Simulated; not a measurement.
Cost and result by functional for the adsorption energy of N on the 1x1 (001) surface of tetragonal MoSi2 (cut with top plane Si), one in a 2x2 cell, started at the site 'bridge Si-Si (span 3.2 Å)', in the program (plane waves, PAW). Single points on the PBE structure, on one kind of machine; costs are rough ratios of the slab run's core time (references not counted) to the cheapest single point. r2SCAN's cost holds its higher cutoff (500 against 420 eV). Differences are taken against r2SCAN for comparison alone: no measured value is at hand, so the table doesn't rank accuracy.

Host crystal: tetragonal MoSi2, a metal or without a clear band gap (PBE).

Model: 25-atom slab, 6.3 Å thick at the start under the adsorbate (thin: gaps and levels are the slab's own), 5x5x1 mesh, Fermi-Dirac 0.1 eV, dipole correction, 12 atoms held, the rest relaxed; symmetry of the start imposed; no spin, no spin-orbit, no U, no dispersion correction. At the end it is bonded to 2 Mo + 2 Si. In PBE it is, or lies within 0.03 eV of, the lowest of the starts that converged. These notes are the PBE run's. Adsorption energies are against ½ N2(g). A negative adsorption energy means that the adsorbate is more stable on the surface than in its reference.

```tsv
functional	relative cost	adsorption energy (eV)	less r2SCAN (eV)
RPBE	1	-0.34	0.33
r2SCAN	2	-0.67	0.00
PBE (the relaxed run's value)	–	-0.60	0.07
```

The values span 0.33 eV, while the single points' costs differ by a factor of roughly 2. Differences are of unrounded values.

The program is a first-principles code.
